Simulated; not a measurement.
# A computed series for BP: pressure series

Take BP in the zinc blende structure (space group F-43m, No. 216; a = 4.491 Å) as the base.

Cell and atoms are relaxed at each pressure.

The values are results of LDA, spin-orbit coupling left out, not measurements.

Notes on the quantities. hole mass: degenerate bands, along [100].

```tsv
variant	smallest direct gap	hole mass	band gap	electron mass	density
base	3.43 eV	0.25, 0.25, 0.36 mₑ (at Γ)	1.14 eV	1.3 mₑ along k, 0.22 mₑ across (off the special points)	3.07 g/cm³
pressure −2 GPa	3.41 eV	0.25, 0.25, 0.36 mₑ (at Γ)	1.16 eV	1.3 mₑ along k, 0.22 mₑ across (off the special points)	3.03 g/cm³
pressure −1 GPa	3.42 eV	0.25, 0.25, 0.36 mₑ (at Γ)	1.15 eV	1.3 mₑ along k, 0.22 mₑ across (off the special points)	3.05 g/cm³
pressure 0.9 GPa	3.44 eV	0.25, 0.25, 0.36 mₑ (at Γ)	1.14 eV	1.3 mₑ along k, 0.22 mₑ across (off the special points)	3.08 g/cm³
pressure 2.1 GPa	3.45 eV	0.25, 0.25, 0.37 mₑ (at Γ)	1.13 eV	1.4 mₑ along k, 0.22 mₑ across (off the special points)	3.10 g/cm³
pressure 4.5 GPa	3.47 eV	0.25, 0.25, 0.38 mₑ (at Γ)	1.11 eV	1.4 mₑ along k, 0.23 mₑ across (off the special points)	3.14 g/cm³
pressure 9 GPa	3.51 eV	0.25, 0.25, 0.39 mₑ (at Γ)	1.08 eV	1.4 mₑ along k, 0.22 mₑ across (off the special points)	3.21 g/cm³
pressure 15 GPa	3.56 eV	0.25, 0.25, 0.40 mₑ (at Γ)	1.05 eV	1.4 mₑ along k, 0.22 mₑ across (off the special points)	3.30 g/cm³
pressure 22.5 GPa	3.63 eV	0.24, 0.24, 0.42 mₑ (at Γ)	1.00 eV	1.5 mₑ along k, 0.22 mₑ across (off the special points)	3.41 g/cm³
pressure 30 GPa	3.70 eV	0.24, 0.24, 0.44 mₑ (at Γ)	0.96 eV	0.23 mₑ across (off the special points)	3.50 g/cm³
```

Load acts through the strain it causes; cell and atoms are relaxed under it. Effective masses come from finite differences of ±0.01 Å⁻¹. Along k means along the line from Γ to the band edge. The conduction band edge is taken at the lowest sampled k-point, not at the exact minimum, so electron masses along k are rough; none is given at 30 GPa. Stability against distortions was not tested. No other phases were tried under pressure.
